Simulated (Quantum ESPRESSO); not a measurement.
Input and output of a self-consistent single point for MgAl₃ (P6_3/mmc, 8 atoms in the cell) (Quantum ESPRESSO).

Method of the run: LDA (PZ), GBRV 1.5 ultrasoft (LDA) pseudopotentials (plane waves; Quantum ESPRESSO 7.5).

```
MgAl3
1.0
    5.84873     0.00000     0.00000
   -2.92436     5.06515     0.00000
    0.00000     0.00000     4.66629
Mg Al
2 6
Cartesian
  0.00000   3.37677   3.49972
  2.92437   1.68838   1.16657
  1.41409   0.81643   3.49972
  1.51027   4.24872   1.16657
  0.00000   1.63285   1.16657
  2.92436   3.43230   3.49972
  4.43464   0.81643   3.49972
 -1.51027   4.24872   1.16657
```

Reference input (self-consistent single point, DFT, LDA (PZ), plane waves, GBRV 1.5 ultrasoft (LDA) pseudopotentials): ecutwfc = 40 Ry; ecutrho = 200 Ry; occupations = smearing; smearing = cold; degauss = 0.019992 Ry; potentials = {Mg: mg_lda_v1.4.uspp.F.UPF, Al: al_lda_v1.uspp.F.UPF}; K_POINTS = automatic 5 5 6 0 0 0; conv_thr = 1e-09 Ry. This run's input differs from it in these lines:

```diff
@@ -18,3 +18,3 @@
  smearing = 'cold'
- degauss = 0.019992
+ degauss = 0.000146997
 /
```

Output, abridged:

```
     Self-consistent Calculation

     iteration #  1     ecut=    40.00 Ry     beta= 0.70

     Threshold (ethr) on eigenvalues was too large:
     Diagonalizing with lowered threshold

     total energy              =    -289.91044270 Ry
     estimated scf accuracy    <       0.23336867 Ry

     iteration #  2     ecut=    40.00 Ry     beta= 0.70

     total energy              =    -289.95060942 Ry
     estimated scf accuracy    <       0.10614939 Ry

     iteration #  3     ecut=    40.00 Ry     beta= 0.70

     total energy              =    -289.97704286 Ry
     estimated scf accuracy    <       0.01357239 Ry

   [... 3 blocks of this kind left out ...]

     iteration #  7     ecut=    40.00 Ry     beta= 0.70

     total energy              =    -289.97963055 Ry
     estimated scf accuracy    <       0.00000002 Ry

     iteration #  8     ecut=    40.00 Ry     beta= 0.70
     End of self-consistent calculation

     the Fermi energy is     7.3571 ev

!    total energy              =    -289.97963055 Ry
     estimated scf accuracy    <          7.6E-11 Ry
     smearing contrib. (-TS)   =       0.00000030 Ry
     internal energy E=F+TS    =    -289.97963085 Ry

     convergence has been achieved in   8 iterations

     Forces acting on atoms (cartesian axes, Ry/au):

     atom    1 type  1   force =     0.00000000   -0.00000000   -0.00000000
     atom    2 type  1   force =    -0.00000000   -0.00000000    0.00000000
     atom    3 type  2   force =    -0.00177820   -0.00102664    0.00000000
     atom    4 type  2   force =     0.00177820    0.00102664   -0.00000000
     atom    5 type  2   force =     0.00000000   -0.00205328    0.00000000
   [... lines left out ...]

     Total force =     0.005029     Total SCF correction =     0.000001

          total   stress  (Ry/bohr**3)                   (kbar)     P=       -7.60
  -0.00012422   0.00000000   0.00000000          -18.27        0.00        0.00
   0.00000000  -0.00012422   0.00000000            0.00      -18.27        0.00
   0.00000000   0.00000000   0.00009348            0.00        0.00       13.75

   JOB DONE.
```

The run converged in 8 iterations. Against the reference run the free energy hardly moves (within 1 meV/atom), the pressure stays near -0.76 GPa while the zz stress (positive for compression) goes from 1.71 to 1.38 GPa and the largest force goes from 0.094 to 0.053 eV/Å. With so narrow a smearing the 5 5 6 mesh is too coarse for a metal, so these shifts mix the effect of the width with k-point error, and the new values aren't the better ones for it. A denser mesh is needed to tell the two apart.

The starting cell comes from a database of computed structures (which also holds hypothetical and non-ambient phases and stackings), without a prior relaxation at this level.

Cost on one core of a shared machine: roughly 40 s.
